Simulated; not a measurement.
A geometry from early in the relaxation of H on the unreconstructed (0001) surface of MoP (top plane Mo), one in a 2x2 cell, started at the site 'top Mo'.

```
CELL_PARAMETERS angstrom
      6.48454     0.00000     0.00000
     -3.24227     5.61578     0.00000
      0.00000     0.00000    29.00000
ATOMIC_POSITIONS crystal
  Mo 0.00000 0.00000 0.33802
  Mo 0.00000 0.50000 0.33802
  Mo 0.50000 0.00000 0.33802
  Mo 0.50000 0.50000 0.33802
  P  0.33333 0.16667 0.38691
  P  0.33333 0.66667 0.38691
  P  0.83333 0.16667 0.38691
  P  0.83333 0.66667 0.38691
  Mo 0.00000 0.00000 0.44476
  Mo 0.00000 0.50000 0.44476
  Mo 0.50000 0.00000 0.44476
  Mo 0.50000 0.50000 0.44476
  P  0.33310 0.16690 0.50005
  P  0.33310 0.66620 0.50005
  P  0.83380 0.16690 0.50005
  P  0.83333 0.66667 0.50014
  Mo 0.00008 0.00016 0.55534
  Mo 0.00008 0.49992 0.55534
  Mo 0.50000 0.00000 0.55474
  Mo 0.49984 0.49992 0.55534
  P  0.33477 0.16523 0.61333
  P  0.33477 0.66955 0.61333
  P  0.83045 0.16523 0.61333
  P  0.83333 0.66667 0.61337
  Mo 0.00067 0.00133 0.66198
  Mo 0.00067 0.49933 0.66198
  Mo 0.50000 0.00000 0.66452
  Mo 0.49867 0.49933 0.66198
  H  0.50000 0.00000 0.72423
```

Model: 29-atom slab, 9.4 Å thick at the start under the adsorbate (thin: gaps and levels are the slab's own), 5x5x1 mesh, Fermi-Dirac 0.1 eV, dipole correction, one frame; held to the start's symmetry, so lower structures may exist; no spin, no spin-orbit, no U, no dispersion correction.

Which of the free atoms feel forces over three tenths of the largest in PBE run with an electronic-structure code, and what are they? Held atoms (counted from 1): 1, 2, 3, 4, 5, 6, 7, 8, 9, 10, 11, 12.



```
atom  Fx (eV/Å)    Fy     Fz
----  ---------  ----  -----
Mo27       0.00  0.00  -0.30
H29        0.00  0.00   0.26
```
